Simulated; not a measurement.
A periodic model of molten germanium telluride (Ge$_{27}$Te$_{27}$): The frame is taken from the liquid, at a set temperature of 1150 K (mean kinetic temperature of the stretch 1170 K), run with the CHGNet potential and a short-range wall. The volume is set by the preparation, not predicted. It is a model cell: composition and starting density were chosen by hand, and all elements were melted together. Levels lie close to the Fermi energy in this frame, and no moments were tried. The stretch lasted under a few ps.

```
CELL_PARAMETERS angstrom
     11.89868     0.00000     0.00000
      0.00000    11.89868     0.00000
      0.00000     0.00000    11.89868
ATOMIC_POSITIONS crystal
  Ge 0.51095 0.40743 0.43361
  Ge 0.79645 0.85199 0.63045
  Ge 0.80543 0.20850 0.71507
  Ge 0.09260 0.60270 0.38676
  Ge 0.98761 0.79946 0.73834
  Ge 0.75200 0.68148 0.32698
  Ge 0.21681 0.50537 0.53979
  Ge 0.06030 0.36446 0.69692
  Ge 0.05369 0.06575 0.77826
  Ge 0.48090 0.40292 0.76637
  Ge 0.92368 0.97090 0.97187
  Ge 0.57901 0.62592 0.56243
  Ge 0.71388 0.66727 0.78649
  Ge 0.40589 0.52658 0.63516
  Ge 0.26551 0.90268 0.86670
  Ge 0.13217 0.88394 0.33347
  Ge 0.74014 0.63933 0.98513
  Ge 0.27724 0.70561 0.46815
  Ge 0.70699 0.39996 0.50509
  Ge 0.96269 0.75047 0.95301
  Ge 0.69191 0.90592 0.14691
  Ge 0.73244 0.29458 0.04074
  Ge 0.01588 0.22709 0.94702
  Ge 0.22692 0.21451 0.17633
  Ge 0.00979 0.14546 0.54303
  Ge 0.95491 0.86709 0.47941
  Ge 0.60696 0.10907 0.01466
  Te 0.58667 0.84711 0.48649
  Te 0.00358 0.20760 0.17621
  Te 0.87040 0.95788 0.31908
  Te 0.19468 0.04229 0.01706
  Te 0.50213 0.39901 0.00779
  Te 0.32437 0.96198 0.41153
  Te 0.19454 0.27960 0.51860
  Te 0.30671 0.67571 0.25182
  Te 0.69407 0.50955 0.19378
  Te 0.55615 0.25662 0.62080
  Te 0.78372 0.13402 0.49029
  Te 0.31104 0.68707 0.92637
  Te 0.57484 0.08291 0.23745
  Te 0.08277 0.60263 0.76678
  Te 0.35472 0.37466 0.27801
  Te 0.53871 0.72879 0.22910
  Te 0.99163 0.69907 0.19471
  Te 0.45237 0.07224 0.83710
  Te 0.31009 0.26918 0.80262
  Te 0.85164 0.64391 0.54508
  Te 0.80311 0.45121 0.86155
  Te 0.93990 0.43195 0.41166
  Te 0.21744 0.95437 0.66614
  Te 0.50163 0.73368 0.75769
  Te 0.73941 0.00985 0.84190
  Te 0.43291 0.88425 0.09368
  Te 0.15148 0.39275 0.03355
```

These are PBE-D3(BJ), scalar-relativistic without spin-orbit coupling, PAW (unnamed code default set, large-core Te) (plane waves to 420 eV) values and carry that method's errors. Sampling: one k-point at (1/4, 1/4, 1/4); Fermi-Dirac width 0.1 eV; no spin polarisation. One k-point is coarse where levels lie close to the Fermi energy, as here: forces can move by some tenths of an eV/Å on a denser mesh.

Problem. What static pressure (without the ions' kinetic part) does the frame have on this sampling and cutoff?

Solution. -0.13 GPa

Problem. Give the DFT forces beside those of the CHGNet potential, and the mean absolute difference of the components.

Solution. 
```json
[
 {"atom": "Ge1", "Fx": "-0.61", "Fy": "0.09", "Fz": "-0.33", "Fx CHGNet": "-0.21", "Fy CHGNet": "0.44", "Fz CHGNet": "0.13"},
 {"atom": "Ge2", "Fx": "-0.72", "Fy": "0.47", "Fz": "0.00", "Fx CHGNet": "-0.35", "Fy CHGNet": "0.16", "Fz CHGNet": "0.13"},
 {"atom": "Ge3", "Fx": "0.11", "Fy": "0.00", "Fz": "-0.08", "Fx CHGNet": "-0.09", "Fy CHGNet": "-0.26", "Fz CHGNet": "-0.19"},
 {"atom": "Ge4", "Fx": "-0.65", "Fy": "0.44", "Fz": "-0.50", "Fx CHGNet": "-0.32", "Fy CHGNet": "-0.28", "Fz CHGNet": "-0.30"},
 {"atom": "Ge5", "Fx": "0.08", "Fy": "0.82", "Fz": "0.08", "Fx CHGNet": "-0.01", "Fy CHGNet": "0.25", "Fz CHGNet": "0.11"},
 {"atom": "Ge6", "Fx": "1.08", "Fy": "0.44", "Fz": "0.15", "Fx CHGNet": "0.29", "Fy CHGNet": "0.08", "Fz CHGNet": "0.04"},
 {"atom": "Ge7", "Fx": "-0.33", "Fy": "-0.61", "Fz": "0.94", "Fx CHGNet": "0.06", "Fy CHGNet": "0.11", "Fz CHGNet": "0.33"},
 {"atom": "Ge8", "Fx": "-0.24", "Fy": "-0.39", "Fz": "-0.06", "Fx CHGNet": "0.32", "Fy CHGNet": "0.03", "Fz CHGNet": "-0.30"},
 {"atom": "Ge9", "Fx": "-0.47", "Fy": "0.18", "Fz": "0.18", "Fx CHGNet": "-0.34", "Fy CHGNet": "0.03", "Fz CHGNet": "0.01"},
 {"atom": "Ge10", "Fx": "0.78", "Fy": "-0.72", "Fz": "2.08", "Fx CHGNet": "0.37", "Fy CHGNet": "-0.31", "Fz CHGNet": "1.68"},
 {"atom": "Ge11", "Fx": "0.34", "Fy": "-0.12", "Fz": "0.04", "Fx CHGNet": "0.25", "Fy CHGNet": "0.03", "Fz CHGNet": "-0.22"},
 {"atom": "Ge12", "Fx": "0.61", "Fy": "0.20", "Fz": "-0.30", "Fx CHGNet": "-0.06", "Fy CHGNet": "0.20", "Fz CHGNet": "-0.26"},
 {"atom": "Ge13", "Fx": "-0.02", "Fy": "0.30", "Fz": "-1.11", "Fx CHGNet": "0.03", "Fy CHGNet": "0.07", "Fz CHGNet": "-0.41"},
 {"atom": "Ge14", "Fx": "-0.86", "Fy": "0.99", "Fz": "-1.27", "Fx CHGNet": "-0.59", "Fy CHGNet": "0.78", "Fz CHGNet": "-0.82"},
 {"atom": "Ge15", "Fx": "0.75", "Fy": "-0.31", "Fz": "0.67", "Fx CHGNet": "0.53", "Fy CHGNet": "-0.76", "Fz CHGNet": "0.53"},
 {"atom": "Ge16", "Fx": "-0.18", "Fy": "-0.49", "Fz": "-0.21", "Fx CHGNet": "0.04", "Fy CHGNet": "-0.02", "Fz CHGNet": "-0.12"},
 {"atom": "Ge17", "Fx": "0.70", "Fy": "-0.03", "Fz": "1.14", "Fx CHGNet": "0.23", "Fy CHGNet": "-0.09", "Fz CHGNet": "0.47"},
 {"atom": "Ge18", "Fx": "0.15", "Fy": "1.20", "Fz": "0.03", "Fx CHGNet": "0.11", "Fy CHGNet": "0.59", "Fz CHGNet": "0.16"},
 {"atom": "Ge19", "Fx": "0.76", "Fy": "-0.16", "Fz": "-0.01", "Fx CHGNet": "0.93", "Fy CHGNet": "0.05", "Fz CHGNet": "-0.02"},
 {"atom": "Ge20", "Fx": "-0.45", "Fy": "-0.27", "Fz": "0.60", "Fx CHGNet": "-0.16", "Fy CHGNet": "0.10", "Fz CHGNet": "0.01"},
 {"atom": "Ge21", "Fx": "0.32", "Fy": "0.01", "Fz": "-0.11", "Fx CHGNet": "-0.23", "Fy CHGNet": "0.22", "Fz CHGNet": "0.13"},
 {"atom": "Ge22", "Fx": "-0.37", "Fy": "0.86", "Fz": "-0.08", "Fx CHGNet": "-0.70", "Fy CHGNet": "0.63", "Fz CHGNet": "-0.17"},
 {"atom": "Ge23", "Fx": "-0.21", "Fy": "0.34", "Fz": "0.04", "Fx CHGNet": "0.20", "Fy CHGNet": "0.05", "Fz CHGNet": "0.16"},
 {"atom": "Ge24", "Fx": "0.40", "Fy": "0.21", "Fz": "-0.24", "Fx CHGNet": "0.06", "Fy CHGNet": "0.12", "Fz CHGNet": "-0.11"},
 {"atom": "Ge25", "Fx": "0.03", "Fy": "-0.35", "Fz": "0.32", "Fx CHGNet": "-0.30", "Fy CHGNet": "-0.04", "Fz CHGNet": "0.39"},
 {"atom": "Ge26", "Fx": "1.37", "Fy": "-0.89", "Fz": "1.76", "Fx CHGNet": "1.09", "Fy CHGNet": "-0.83", "Fz CHGNet": "1.53"},
 {"atom": "Ge27", "Fx": "-0.10", "Fy": "0.47", "Fz": "-0.42", "Fx CHGNet": "-0.23", "Fy CHGNet": "0.25", "Fz CHGNet": "-0.10"},
 {"atom": "Te28", "Fx": "0.02", "Fy": "-0.20", "Fz": "0.25", "Fx CHGNet": "0.30", "Fy CHGNet": "-0.29", "Fz CHGNet": "0.41"},
 {"atom": "Te29", "Fx": "-1.13", "Fy": "0.06", "Fz": "0.65", "Fx CHGNet": "-0.43", "Fy CHGNet": "0.17", "Fz CHGNet": "-0.01"},
 {"atom": "Te30", "Fx": "-0.82", "Fy": "0.90", "Fz": "-2.39", "Fx CHGNet": "-0.85", "Fy CHGNet": "0.67", "Fz CHGNet": "-1.77"},
 {"atom": "Te31", "Fx": "-0.65", "Fy": "-0.49", "Fz": "0.28", "Fx CHGNet": "-0.57", "Fy CHGNet": "-0.09", "Fz CHGNet": "0.18"},
 {"atom": "Te32", "Fx": "0.41", "Fy": "-0.19", "Fz": "-0.18", "Fx CHGNet": "0.71", "Fy CHGNet": "-0.32", "Fz CHGNet": "-0.26"},
 {"atom": "Te33", "Fx": "0.23", "Fy": "0.40", "Fz": "0.19", "Fx CHGNet": "-0.29", "Fy CHGNet": "-0.23", "Fz CHGNet": "0.05"},
 {"atom": "Te34", "Fx": "0.41", "Fy": "-0.45", "Fz": "-0.19", "Fx CHGNet": "0.05", "Fy CHGNet": "-0.26", "Fz CHGNet": "0.10"},
 {"atom": "Te35", "Fx": "-1.31", "Fy": "-0.58", "Fz": "-0.09", "Fx CHGNet": "-0.63", "Fy CHGNet": "-0.43", "Fz CHGNet": "0.03"},
 {"atom": "Te36", "Fx": "-0.09", "Fy": "-0.90", "Fz": "-0.41", "Fx CHGNet": "0.27", "Fy CHGNet": "-0.56", "Fz CHGNet": "-0.45"},
 {"atom": "Te37", "Fx": "0.34", "Fy": "-0.60", "Fz": "0.13", "Fx CHGNet": "0.30", "Fy CHGNet": "-0.57", "Fz CHGNet": "-0.36"},
 {"atom": "Te38", "Fx": "-0.41", "Fy": "0.61", "Fz": "-0.13", "Fx CHGNet": "0.36", "Fy CHGNet": "0.37", "Fz CHGNet": "0.42"},
 {"atom": "Te39", "Fx": "0.04", "Fy": "0.26", "Fz": "0.28", "Fx CHGNet": "-0.02", "Fy CHGNet": "0.45", "Fz CHGNet": "-0.30"},
 {"atom": "Te40", "Fx": "-0.23", "Fy": "-0.12", "Fz": "0.23", "Fx CHGNet": "0.12", "Fy CHGNet": "0.10", "Fz CHGNet": "-0.32"},
 {"atom": "Te41", "Fx": "0.63", "Fy": "-0.62", "Fz": "-0.07", "Fx CHGNet": "0.19", "Fy CHGNet": "-0.21", "Fz CHGNet": "0.04"},
 {"atom": "Te42", "Fx": "0.61", "Fy": "0.40", "Fz": "0.05", "Fx CHGNet": "0.13", "Fy CHGNet": "0.22", "Fz CHGNet": "-0.07"},
 {"atom": "Te43", "Fx": "0.52", "Fy": "-0.11", "Fz": "0.10", "Fx CHGNet": "0.39", "Fy CHGNet": "-0.10", "Fz CHGNet": "0.12"},
 {"atom": "Te44", "Fx": "-0.12", "Fy": "0.07", "Fz": "0.11", "Fx CHGNet": "0.02", "Fy CHGNet": "0.12", "Fz CHGNet": "-0.07"},
 {"atom": "Te45", "Fx": "0.23", "Fy": "-0.33", "Fz": "0.04", "Fx CHGNet": "-0.16", "Fy CHGNet": "0.07", "Fz CHGNet": "0.24"},
 {"atom": "Te46", "Fx": "-1.01", "Fy": "-0.05", "Fz": "0.35", "Fx CHGNet": "-0.34", "Fy CHGNet": "-0.10", "Fz CHGNet": "0.19"},
 {"atom": "Te47", "Fx": "0.36", "Fy": "-0.25", "Fz": "-0.26", "Fx CHGNet": "0.06", "Fy CHGNet": "-0.20", "Fz CHGNet": "-0.03"},
 {"atom": "Te48", "Fx": "0.13", "Fy": "-0.52", "Fz": "0.15", "Fx CHGNet": "-0.16", "Fy CHGNet": "-0.26", "Fz CHGNet": "0.06"},
 {"atom": "Te49", "Fx": "0.27", "Fy": "-0.51", "Fz": "0.09", "Fx CHGNet": "-0.26", "Fy CHGNet": "0.04", "Fz CHGNet": "0.22"},
 {"atom": "Te50", "Fx": "-0.34", "Fy": "-0.05", "Fz": "-1.42", "Fx CHGNet": "-0.26", "Fy CHGNet": "0.01", "Fz CHGNet": "-0.84"},
 {"atom": "Te51", "Fx": "-0.51", "Fy": "0.37", "Fz": "0.37", "Fx CHGNet": "-0.17", "Fy CHGNet": "-0.12", "Fz CHGNet": "0.16"},
 {"atom": "Te52", "Fx": "0.16", "Fy": "-0.24", "Fz": "-0.58", "Fx CHGNet": "0.33", "Fy CHGNet": "0.03", "Fz CHGNet": "-0.28"},
 {"atom": "Te53", "Fx": "-0.37", "Fy": "0.59", "Fz": "-0.73", "Fx CHGNet": "0.25", "Fy CHGNet": "0.32", "Fz CHGNet": "-0.38"},
 {"atom": "Te54", "Fx": "0.35", "Fy": "-0.13", "Fz": "-0.14", "Fx CHGNet": "-0.25", "Fy CHGNet": "-0.44", "Fz CHGNet": "0.11"}
]
```
(forces in eV/Å)
Mean absolute difference 0.291 eV/Å against an r.m.s. DFT component of 0.58 eV/Å.
